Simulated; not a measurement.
We look at the energy of configuration A over configuration B. The value is E(A) − E(B).

Cell A: a supercell of 64 sites of Al (fcc, Fm-3m) with one empty Al site amid 11 Al and the Mn; Mn on an Al site (11 Al at 2.72–2.80 Å); the closest two of these centres are 3.0 Å apart; spin state with PBE: net moment 2.4 μB a cell, k-point mesh 4×4×4.
```
CELL_PARAMETERS angstrom
     11.42999     0.00000     0.00000
      5.71499     9.89866     0.00000
      5.71499     3.29955     9.33255
ATOMIC_POSITIONS crystal
  Al 0.00049 0.99951 0.00000
  Al 0.99986 0.00014 0.24907
  Al 0.00325 0.99675 0.50000
  Al 0.99986 0.00014 0.75093
  Al 0.00038 0.24976 0.99950
  Al 0.99896 0.25105 0.24977
  Al 0.99896 0.25105 0.50021
  Al 0.00038 0.24976 0.75036
  Al 0.00094 0.50050 0.99903
  Al 0.99877 0.50005 0.25059
  Al 0.00094 0.50050 0.49952
  Al 0.00231 0.50143 0.74813
  Al 0.99942 0.75026 0.00091
  Al 0.99942 0.75026 0.24941
  Al 0.00273 0.75078 0.49976
  Al 0.00273 0.75078 0.74673
  Al 0.24974 0.00058 0.99909
  Al 0.24922 0.99727 0.25327
  Al 0.24922 0.99727 0.50024
  Al 0.24974 0.00058 0.75059
  Al 0.25091 0.25212 0.99670
  Al 0.24939 0.25120 0.24970
  Al 0.25091 0.25212 0.50027
  Al 0.24948 0.25027 0.75012
  Al 0.25060 0.50038 0.99823
  Al 0.25060 0.50038 0.25079
  Al 0.25905 0.50970 0.49701
  Al 0.25905 0.50970 0.73424
  Al 0.24930 0.75070 0.00000
  Al 0.24753 0.75247 0.25076
  Al 0.24753 0.75247 0.74924
  Al 0.49950 0.99906 0.00097
  Al 0.49857 0.99769 0.25187
  Al 0.49950 0.99906 0.50048
  Al 0.49995 0.00123 0.74941
  Al 0.49986 0.25030 0.99893
  Al 0.49986 0.25030 0.25091
  Al 0.50041 0.25424 0.50029
  Al 0.50041 0.25424 0.74506
  Al 0.49992 0.50008 0.00000
  Al 0.50158 0.49842 0.25518
  Mn 0.51078 0.48922 0.50000
  Al 0.50158 0.49842 0.74482
  Al 0.49962 0.74940 0.00177
  Al 0.49030 0.74095 0.26576
  Al 0.49030 0.74095 0.50299
  Al 0.49962 0.74940 0.74921
  Al 0.75024 0.99962 0.00050
  Al 0.75024 0.99962 0.24964
  Al 0.74895 0.00104 0.49979
  Al 0.74895 0.00104 0.75023
  Al 0.75060 0.24940 0.00000
  Al 0.75184 0.24816 0.24851
  Al 0.74877 0.25123 0.50000
  Al 0.75184 0.24816 0.75149
  Al 0.74970 0.50014 0.00107
  Al 0.74576 0.49959 0.25494
  Al 0.74576 0.49959 0.49971
  Al 0.74970 0.50014 0.74909
  Al 0.74788 0.74909 0.00330
  Al 0.74973 0.75052 0.24988
  Al 0.74788 0.74909 0.49973
  Al 0.74880 0.75061 0.75030
```

Cell B: a supercell of 64 sites of Al (fcc, Fm-3m) with one empty Al site amid 12 Al; Mn on an Al site (12 Al at 2.77–2.83 Å); the closest two of these centres are 4.0 Å apart; spin state with PBE: net moment 2.3 μB a cell, k-point mesh 4×4×4.
```yaml
crystal:
  lattice:
    - [11.42999, 0.00000, 0.00000]
    - [5.71499, 9.89866, 0.00000]
    - [5.71499, 3.29955, 9.33255]
  atoms:
    - { symbol: Al, position: [0.99988, 0.00012, 0.99988] }
    - { symbol: Al, position: [0.00004, 0.99996, 0.24968] }
    - { symbol: Al, position: [0.00031, 0.99969, 0.50023] }
    - { symbol: Al, position: [0.99590, 0.00410, 0.75032] }
    - { symbol: Al, position: [0.99983, 0.24977, 0.99983] }
    - { symbol: Al, position: [0.99889, 0.25069, 0.25007] }
    - { symbol: Al, position: [0.99484, 0.25059, 0.50398] }
    - { symbol: Al, position: [0.99590, 0.24968, 0.75032] }
    - { symbol: Al, position: [0.99957, 0.50043, 0.99957] }
    - { symbol: Al, position: [0.99889, 0.50035, 0.25007] }
    - { symbol: Al, position: [0.00031, 0.49977, 0.50023] }
    - { symbol: Al, position: [0.00093, 0.49994, 0.74964] }
    - { symbol: Al, position: [0.99983, 0.75057, 0.99983] }
    - { symbol: Al, position: [0.00004, 0.75032, 0.24968] }
    - { symbol: Al, position: [0.00133, 0.74912, 0.50044] }
    - { symbol: Al, position: [0.00093, 0.74949, 0.74964] }
    - { symbol: Al, position: [0.24968, 0.99996, 0.00004] }
    - { symbol: Al, position: [0.25088, 0.99867, 0.25088] }
    - { symbol: Al, position: [0.25051, 0.99907, 0.50006] }
    - { symbol: Al, position: [0.24943, 0.00017, 0.75023] }
    - { symbol: Al, position: [0.25007, 0.25069, 0.99889] }
    - { symbol: Al, position: [0.24965, 0.25035, 0.24965] }
    - { symbol: Al, position: [0.25051, 0.25036, 0.50006] }
    - { symbol: Al, position: [0.24767, 0.24873, 0.75127] }
    - { symbol: Al, position: [0.25007, 0.50035, 0.99889] }
    - { symbol: Al, position: [0.25088, 0.49956, 0.25088] }
    - { symbol: Al, position: [0.25574, 0.49926, 0.50074] }
    - { symbol: Al, position: [0.25477, 0.49972, 0.74578] }
    - { symbol: Al, position: [0.24968, 0.75032, 0.00004] }
    - { symbol: Al, position: [0.24924, 0.75076, 0.24924] }
    - { symbol: Al, position: [0.25574, 0.74426, 0.50074] }
    - { symbol: Al, position: [0.24767, 0.75233, 0.75127] }
    - { symbol: Al, position: [0.50023, 0.99969, 0.00031] }
    - { symbol: Al, position: [0.50006, 0.99907, 0.25051] }
    - { symbol: Al, position: [0.49957, 0.00043, 0.49957] }
    - { symbol: Al, position: [0.49965, 0.00111, 0.74931] }
    - { symbol: Al, position: [0.50398, 0.25059, 0.99484] }
    - { symbol: Al, position: [0.50006, 0.25036, 0.25051] }
    - { symbol: Al, position: [0.50028, 0.25422, 0.50028] }
    - { symbol: Al, position: [0.50181, 0.25415, 0.74585] }
    - { symbol: Al, position: [0.50023, 0.49977, 0.00031] }
    - { symbol: Al, position: [0.50074, 0.49926, 0.25574] }
    - { symbol: Mn, position: [0.50354, 0.49646, 0.50354] }
    - { symbol: Al, position: [0.50181, 0.49819, 0.74585] }
    - { symbol: Al, position: [0.50044, 0.74912, 0.00133] }
    - { symbol: Al, position: [0.50074, 0.74426, 0.25574] }
    - { symbol: Al, position: [0.50028, 0.74523, 0.50028] }
    - { symbol: Al, position: [0.49965, 0.74993, 0.74931] }
    - { symbol: Al, position: [0.75032, 0.00410, 0.99590] }
    - { symbol: Al, position: [0.75023, 0.00017, 0.24943] }
    - { symbol: Al, position: [0.74931, 0.00111, 0.49965] }
    - { symbol: Al, position: [0.74941, 0.00516, 0.74941] }
    - { symbol: Al, position: [0.75032, 0.24968, 0.99590] }
    - { symbol: Al, position: [0.75127, 0.24873, 0.24767] }
    - { symbol: Al, position: [0.74585, 0.25415, 0.50181] }
    - { symbol: Al, position: [0.74964, 0.49994, 0.00093] }
    - { symbol: Al, position: [0.74578, 0.49972, 0.25477] }
    - { symbol: Al, position: [0.74585, 0.49819, 0.50181] }
    - { symbol: Al, position: [0.74941, 0.49602, 0.74941] }
    - { symbol: Al, position: [0.74964, 0.74949, 0.00093] }
    - { symbol: Al, position: [0.75127, 0.75233, 0.24767] }
    - { symbol: Al, position: [0.74931, 0.74993, 0.49965] }
    - { symbol: Al, position: [0.74965, 0.75035, 0.74965] }
```

All numbers come from an electronic-structure code, plane waves with PAW, the program's default PAW set, cutoff 420 eV, 500 eV for r2SCAN. The structures are at rest with PBE, within the held lattices; other levels are single points on them. Neutral cells; Fermi-Dirac smearing of at most 0.10 eV in the solids, energies taken to zero width. The lattices are those relaxed with PBE, so at other levels the solids can be strained, which adds to the spread. Larger cells are relaxed from a start prepared with the learned potential CHGNet, on a coarser mesh till forces fall under 0.03 eV/Å, which some starts already meet. A dispersion term (D3(BJ), or D4 for r2SCAN) was computed beside these levels and is taken off wherever the name lacks it. Static lattices, no vibrational contributions. The structures are the rest points that the relaxations reached, not proven lowest. Spin states are those reached from the starting moments, not proven ground states. Values are for these cell sizes. The state moves with the level: A has a net moment of 3.2 μB with r2SCAN and 2.4 μB with PBE; B has a net moment of 3.1 μB with r2SCAN and 2.3 μB with PBE. Cell A has symmetry Imm2 within 0.02 Å and got no random move, so less symmetric positions, which may lie lower, weren't tried. Cell B has symmetry I4mm within 0.02 Å and got no random move, so less symmetric positions, which may lie lower, weren't tried.

### Question
What is the computed value (r2SCAN)?

### Answer
0.18 eV for A less B, so B lies lower.

### Question
What do the other levels give, and how wide is the spread?

### Answer
```csv
Functional,value (eV),less r2SCAN
PBE,0.16,-0.02
```

The levels shown span only 0.02 eV, too little to tell them apart.
